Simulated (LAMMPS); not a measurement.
System: a twist boundary about [110] in Al (fcc), boundary plane (110), in-plane axes [2-21] of one grain along [-221] of the other.

Model: classical force field (static), pair style eam/fs, file AlFe_mm.eam.fs; code LAMMPS.

- boundary energy (lowest found) = 0.546 J/m²
- excess volume = 0.46 Å
- Σ = 9
- rotation about the axis = 141.1 °
- disorientation (full cubic symmetry) = 38.94 °
- largest excess energy of an atom = 0.20 eV
- lattice constant at 0 K = 4.033 Å
- cost = around 90 core-seconds (rough)

Potential: file AlFe_mm.eam.fs of the LAMMPS distribution; its header cites Mendelev, Srolovitz, Ackland and Han, J Mater Res 20, 208-218 (2005).

Caution: the potential EAM-type AlFe_mm.eam.fs is made for dilute Fe in Al. Caution: the lowest energy was reached by 1 of 61 starts, so a lower structure may have been missed.
